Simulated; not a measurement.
Start of a relaxation of (GaP)6/(InP)6 zinc blende (001) superlattice on GaP +2.0%:

```xyz
24
Lattice="3.9718 0.0000 0.0000 0.0000 3.9718 0.0000 0.0000 0.0000 34.8599" Properties=species:S:1:pos:R:3 pbc="T T T"
Ga     0.0000     0.0000     0.0000
P      1.9859     0.0000     1.3570
Ga     1.9859     1.9859     2.7139
P      0.0000     1.9859     4.0709
Ga     0.0000     0.0000     5.4278
P      1.9859     0.0000     6.7848
Ga     1.9859     1.9859     8.1418
P      0.0000     1.9859     9.4987
Ga     0.0000     0.0000    10.8557
P      1.9859     0.0000    12.2126
Ga     1.9859     1.9859    13.5696
P      0.0000     1.9859    14.9266
In     0.0000     0.0000    16.4746
P      1.9859     0.0000    18.0226
In     1.9859     1.9859    19.5707
P      0.0000     1.9859    21.1187
In     0.0000     0.0000    22.6667
P      1.9859     0.0000    24.2148
In     1.9859     1.9859    25.7628
P      0.0000     1.9859    27.3108
In     0.0000     0.0000    28.8589
P      1.9859     0.0000    30.4069
In     1.9859     1.9859    31.9550
P      0.0000     1.9859    33.5030
```

Calculation: PBE (plane waves to 420 eV, PAW). No spin–orbit coupling. Its k-point mesh 6×6×1, Fermi–Dirac width 0.01 eV.

Held fixed: cell quantities a, b, angles; free forces relaxed under 0.02 eV/Å.

### Question
What does it relax into, and how much energy is released?

### Answer
The energy falls by 0.044 eV, and the end has space group P-4m2, which the start had and the run cannot lower.

```xyz
24
Lattice="3.9718 0.0000 0.0000 0.0000 3.9718 0.0000 0.0000 0.0000 35.1413" Properties=species:S:1:pos:R:3 pbc="T T T"
Ga     0.0000     0.0000     0.0773
P      1.9859     0.0000     1.4313
Ga     1.9859     1.9859     2.7835
P      0.0000     1.9859     4.1358
Ga     0.0000     0.0000     5.4877
P      1.9859     0.0000     6.8396
Ga     1.9859     1.9859     8.1915
P      0.0000     1.9859     9.5433
Ga     0.0000     0.0000    10.8956
P      1.9859     0.0000    12.2478
Ga     1.9859     1.9859    13.6019
P      0.0000     1.9859    14.9416
In     0.0000     0.0000    16.5300
P      1.9859     0.0000    18.1045
In     1.9859     1.9859    19.6808
P      0.0000     1.9859    21.2572
In     0.0000     0.0000    22.8338
P      1.9859     0.0000    24.4102
In     1.9859     1.9859    25.9867
P      0.0000     1.9859    27.5633
In     0.0000     0.0000    29.1397
P      1.9859     0.0000    30.7160
In     1.9859     1.9859    32.2904
P      0.0000     1.9859    33.8789
```
